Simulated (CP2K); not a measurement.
A self-consistent single point of GaP (R3m, 2 atoms in the cell) with CP2K.

Method: PBE, GPW, DZVP-MOLOPT-SR-GTH basis, GTH-PBE potentials (GTH_POTENTIALS) in CP2K.

The change in words: lattice scaled by 0.98; KPOINTS/SCHEME: MONKHORST-PACK 4 4 4 → MONKHORST-PACK 5 5 5; GAMMA_CENTERED: T → default. Reference geometry:
```
CELL_PARAMETERS angstrom
      3.86529     0.00000     0.00000
      1.93265     3.34744     0.00000
      1.93265     1.11581     3.15600
ATOMIC_POSITIONS crystal
  Ga 0.00528 0.00528 0.00528
  P  0.25000 0.25000 0.25000
```

Reference input (self-consistent single point, DFT PBE, GPW, DZVP-MOLOPT-SR-GTH basis, GTH-PBE potentials (GTH_POTENTIALS)): CUTOFF = 600 Ry; REL_CUTOFF = 50 Ry; SMEAR/METHOD = FERMI_DIRAC; ELECTRONIC_TEMPERATURE = 232.09 K; KPOINTS/SCHEME = MONKHORST-PACK 4 4 4; GAMMA_CENTERED = T; XC_FUNCTIONAL = PBE; Ga/BASIS_SET = DZVP-MOLOPT-SR-GTH-q13; Ga/POTENTIAL = GTH-PBE-q13; P/BASIS_SET = DZVP-MOLOPT-SR-GTH-q5; P/POTENTIAL = GTH-PBE-q5; METHOD = GPW. This run's input differs from it in these lines:

```diff
@@ -40,4 +40,3 @@
     &KPOINTS
-      SCHEME MONKHORST-PACK 4 4 4
-      GAMMA_CENTERED T
+      SCHEME MONKHORST-PACK 5 5 5
     &END KPOINTS
@@ -64,5 +63,5 @@
     &CELL
-      A 3.86529300 0.00000000 0.00000000
-      B 1.93264700 3.34744200 0.00000000
-      C 1.93264700 1.11581400 3.15599900
+      A 3.78798800 0.00000000 0.00000000
+      B 1.89399400 3.28049400 0.00000000
+      C 1.89399400 1.09349800 3.09287900
       PERIODIC XYZ
@@ -70,4 +69,4 @@
     &COORD
-      Ga       0.04082523     0.02357045     0.01666683
-      P        1.93264675     1.11581400     0.78899975
+      Ga       0.04000873     0.02309905     0.01633349
+      P        1.89399400     1.09349800     0.77321975
     &END COORD
```

Log, with long lists cut:

```
 SCF WAVEFUNCTION OPTIMIZATION

  Step     Update method      Time    Convergence         Total energy    Change
     1 NoMix/Diag. 0.40E+00      -     1.43793030       -81.3443415195 -8.13E+01
     2 Broy./Diag. 0.40E+00      -     0.04803793       -81.1043876349  2.40E-01
     3 Broy./Diag. 0.40E+00      -     0.11339521       -81.0950188912  9.37E-03
     4 Broy./Diag. 0.40E+00      -     0.01203825       -81.1574090787 -6.24E-02
     5 Broy./Diag. 0.40E+00      -     0.00689942       -81.1951188430 -3.77E-02
     6 Broy./Diag. 0.40E+00      -     0.00462777       -81.2002348440 -5.12E-03
   [... 7 lines left out ...]
    14 Broy./Diag. 0.40E+00      -     0.00000042       -81.2041189919  1.28E-06
    15 Broy./Diag. 0.40E+00      -     0.00000039       -81.2041189850  6.85E-09
    16 Broy./Diag. 0.40E+00      -     0.00000015       -81.2041187430  2.42E-07
    17 Broy./Diag. 0.40E+00      -     0.00000003       -81.2041184951  2.48E-07
  *** SCF run converged in    17 steps ***

  Overlap energy of the core charge distribution:               0.00000000126155
  Self energy of the core charge distribution:               -113.69477796600728
  Core Hamiltonian energy:                                     32.88394885154942
  Hartree energy:                                              11.54267558183636
  Exchange-correlation energy:                                -11.93596496376331
  Electronic entropic energy:                                  -0.00000000000000
  Fermi energy:                                                 0.22057413461354

  Total energy:                                               -81.20411849512327
  Total energy (extrapolated to T->0):                        -81.20411849512327

   [... lines left out ...]

 STRESS| Analytical stress tensor [bar]
 STRESS|                        x                   y                   z
 STRESS|      x        9.84947403267E+04   1.53860312578E+04   1.08795725416E+04
 STRESS|      y        1.53860312578E+04   8.07292936525E+04   6.28191807784E+03
 STRESS|      z        1.08795725416E+04   6.28191807784E+03   7.62875005297E+04
 STRESS| 1/3 Trace                                             8.51705115030E+04
```

The run converged in 17 iterations. Against the reference run the free energy goes down by 8.8 meV/atom, the pressure goes from 2.73 to 8.52 GPa, the largest force goes from 0.603 to 0.664 eV/Å and the gap on the mesh goes from 1.493 to 1.428 eV. These differences mix the compression with the change of k-mesh. Squeezing a cell that is already under positive pressure raises its energy, so the fall in energy comes from the k-mesh: the 4×4×4 mesh isn't converged for energies. The two gaps are also read on different k-points.

The starting cell has typed, rounded lattice constants, without a prior relaxation at this level. Its lattice was rescaled by up to half a per cent. One atom was moved a little off its site on purpose. For this run, on top of that: lattice scaled by 0.98. Values carry the incompleteness of an atom-centred basis. With a pressure of about 9 GPa the cell is away from its equilibrium volume at this level.

Cost on one core of a shared machine: roughly 80 s.
